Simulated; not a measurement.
Effect of Co on a Cu site, symmetric start on InCuS2

Base system: an 8-atom supercell of InCuS2 in the chalcopyrite structure (space group I-42d, No. 122; a = 5.4832 Å, c = 11.0438 Å) at its relaxed geometry.

Now apply this change: one Cu atom is replaced by Co, atoms relaxed at fixed cell.

Computed with PBEsol, without spin-orbit coupling. Settings: 5×5×5 k-points, 0.05 eV Fermi–Dirac smearing.

| quantity | base | changed | shift |
|---|---|---|---|
| pressure | 0.0 GPa | -0.6 GPa | -0.6 GPa |
| energy gained by relaxation | – | 0.10 eV | – |
| largest displacement of a host atom from its site in the perfect cell | – | 0.08 Å | – |
| mean distance from the defect site to its nearest host atoms | 2.28 Å | 2.21 Å | -0.07 Å |

Cost of the whole job for the changed cell (relaxation, final SCF and bands): around 4 core-minutes (rough).

The magnetic state is the one reached from the starting moments; the real material's order can differ, and small cells can't hold many antiferromagnetic ones. The cell is small, so the values are those of an ordered compound at a high defect concentration; dilute-limit values will differ. The mesh was chosen for an insulator and is coarse for the gapless case. The defect started on the symmetric site and kept its symmetry, so it may sit on a saddle. Spin-polarised in the final run: Co on a Cu site; the other runs are not. The defect cell is spin-polarised and ends with 2.0 μB.
